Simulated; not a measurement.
Start from KTaO3 in the cubic perovskite structure (space group Pm-3m, No. 221).

```
CELL_PARAMETERS angstrom
      4.02438     0.00000     0.00000
      0.00000     4.02438     0.00000
      0.00000     0.00000     4.02438
ATOMIC_POSITIONS crystal
  K  0.00000 0.00000 0.00000
  Ta 0.50000 0.50000 0.50000
  O  0.00000 0.50000 0.50000
  O  0.50000 0.50000 0.00000
  O  0.50000 0.00000 0.50000
```

Cartesian axes are those of the cell as printed.

Computed with PBE (PAW, without spin-orbit coupling).

For the base:

- Smallest direct gap: 2.78 eV
- Band gap: 2.16 eV
- Pressure: 0.0 kbar

One thing is altered: tensor shear ε_xy = +3.60 % (engineering shear γ = 0.0720); the atoms relax in the strained cell.

What happens to the smallest direct gap?

The smallest direct gap falls by 0.34 eV (2.78 eV → 2.44 eV).

What does the calculation give for the energy relative to the base after the change?

The energy increases by 21 meV/atom.

How does this affect the band gap?

The band gap decreases by 0.18 eV to 1.98 eV.

Estimate the effect on the pressure.

The pressure (mean of the normal stresses, compression positive) goes from zero to 2.0 kbar.

Spin-orbit coupling, missing from the scalar runs, can matter with Ta. Whether these cells are dynamically stable was not tested.
